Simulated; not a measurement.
Take Mg2Si (space group Fm-3m, No. 225; a = 6.364 Å) as the base. Axes: x, y, z lie along the cube axes.

(Cell as relaxed with PBE.)

Levels (PAW, earlier PAW set): PBE (420 eV, without spin-orbit coupling); PBEsol (420 eV, no spin-orbit coupling).

Each level relaxes its own structure.

```
base                      PBE    PBEsol
-------------------  --------  --------
volume per atom      21.48 Å³  21.09 Å³
lattice parameter a   6.364 Å   6.325 Å
band gap              0.22 eV   0.12 eV
```

Now apply this change: compressive biaxial strain of 0.73 % in the plane normal to [111], as in epitaxy on a mismatched substrate; the out-of-plane cell vector and the atoms relax.

```csv
quantity,PBE,PBEsol
"valley order (the lowest conduction-band minima on the path, energy above the VBM, named in the base's zone)",X along [010] 0.18 eV; L along [1-1-1] 1.24 eV; L along [111] 1.34 eV,X along [010] 0.08 eV; L along [1-1-1] 1.28 eV; L along [111] 1.38 eV
smallest direct gap,1.87 eV,1.91 eV
shortest interatomic distance,2.740 Å,2.723 Å
out-of-plane strain,+0.32 %,+0.32 %
```

Both order the valleys alike; PBE's smallest direct gap lies 0.04 eV below PBEsol's; PBE's shortest interatomic distance lies 0.017 Å above PBEsol's (0.6 %); the two agree on the out-of-plane strain. Neither level is exact; PBEsol is the comparison here, not a measurement.

Stability against distortions was not tested. A zero or small gap of Mg2Si can be the functional's error rather than a property of the material.
